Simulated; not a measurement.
The reference is LiF in the rock salt structure (space group Fm-3m, No. 225; a = 4.0680 Å).

Method: plane-wave PAW DFT at the PBE level (unnamed code 420 eV), no spin-orbit coupling.

Before the change:

Band gap: 8.83 eV
Electron mass: 0.86 mₑ (at Γ)

Perturbation: a negative pressure, −2 GPa.

Question: How does this affect the band gap and electron mass?

Answer: The band gap drops by 0.27 eV, from 8.83 eV to 8.56 eV; the electron mass goes from 0.86 mₑ (at Γ) to 0.85 mₑ (at Γ).

Load acts through the strain it causes; cell and atoms are relaxed under it. Effective masses come from finite differences of ±0.01 Å⁻¹. No phonon test of stability was made.
